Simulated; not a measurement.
Subject: the formation energy of GeSe (Pnma) from the elements. Reaction: Se (P3₁21) + Ge (diamond) → GeSe (Pnma). The sign is products less reactants. The value is per atom of the solid.

GeSe (Pnma), 8 atoms in the cell. Conventional cell: a = 10.953 Å, b = 3.876 Å, c = 4.433 Å, α = 90.00°, β = 90.00°, γ = 90.00°.

Method: PAW, neutral cells at 0 K with nuclei at rest, on structures from PBE+D3(BJ). The program runs with its PAW set soft_1. Other levels take these structures. HSE06 runs on coarser k-point meshes, mended by the PBE difference between the two meshes. The lattices are those relaxed with PBE+D3(BJ), so at other levels the solids can be strained, which adds to the spread. A dispersion term (D3(BJ), or D4 for r2SCAN) was computed beside these levels and is taken off wherever the name lacks it. Space groups of crystals are read within 0.01 Å.

Measured enthalpy at 298 K, from tabulated formation enthalpies: -0.48 eV/atom (as tabulated in Zhang and co-workers, 2018, doi:10.1038/s41524-018-0065-z, where sources disagree). It holds thermal and zero-point parts that the computed values lack, which would shift all levels alike, taken here as about 0.04 eV/atom at most.

Task: Which of the levels (PBE, LDA, PBEsol, RPBE, r2SCAN, HSE06) reproduces the measured value best, and by how much do the others miss?

Result: 
```tsv
Method	computed (eV/atom)	computed less measured
RPBE	-0.25	0.23
PBE	-0.24	0.24
HSE06	-0.24	0.24
PBEsol	-0.22	0.26
LDA	-0.21	0.27
r2SCAN	-0.21	0.27
```

RPBE comes closest here; r2SCAN misses by 0.27 eV/atom. Every level misses by several times the thermal parts, so another phase or electronic state, or a fault of the measured row, is possible.
